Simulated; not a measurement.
Starting structure for Cu on the 1x1 (111) surface of fcc Au (the real clean face reconstructs), one in a 2x2 cell, started at the site 'hollow Au-Au-Au over Au at depth 2.4 Å'.

```xyz
17
Lattice="5.8792 0.0000 0.0000 -2.9396 5.0915 0.0000 0.0000 0.0000 26.5000" Properties=species:S:1:pos:R:3 pbc="T T T"
Au     0.0000     1.6972     9.6496
Au    -1.4698     4.2429     9.6496
Au     2.9396     1.6972     9.6496
Au     1.4698     4.2429     9.6496
Au     1.4698     0.8486    12.0651
Au     0.0000     3.3943    12.0651
Au     4.4094     0.8486    12.0651
Au     2.9396     3.3943    12.0651
Au     0.0000     0.0000    14.4349
Au    -1.4698     2.5458    14.4349
Au     2.9396     0.0000    14.4349
Au     1.4698     2.5458    14.4349
Au     0.0000     1.6972    16.8504
Au    -1.4698     4.2429    16.8504
Au     2.9396     1.6972    16.8504
Au     1.4698     4.2429    16.8504
Cu     1.4698     2.5458    19.0104
```

Method: PBE (plane waves to 420 eV, PAW).

Slab: 17 atoms, 7.2 Å thick at the start under the adsorbate (thin: gaps and levels are the slab's own); k 6x6x1, smearing 0.1 eV, dipole-corrected; 8 atoms held, the rest relaxed; symmetry of the start imposed; no spin, no spin-orbit, no U, no dispersion correction. Held atoms (counted from 1): 1, 2, 3, 4, 5, 6, 7, 8.

Question: Which atoms move most when this structure relaxes, how far, and what energy is gained?

Answer: the energy falls by 0.23 eV. At the end it is bonded to 3 Au. In PBE it is, or lies within 0.03 eV of, the lowest of the starts that converged. Moves over a fifth of the largest (Å, atoms counted from 1):

```tsv
atom	Δx	Δy	Δz
Cu17	0.00	0.00	-0.29
Au14	0.00	0.00	0.06
```

Path of the relaxation:

| step | E − E_final (eV) | largest force component (eV/Å) |
|---|---|---|
| 1 | 0.227 | 1.285 |
| 2 | 0.016 | 0.397 |
| 3 | 0.003 | 0.173 |
| 4 | 0.001 | 0.077 |
| 5 | 0.000 | 0.001 |
| 6 | 0.000 | 0.001 |
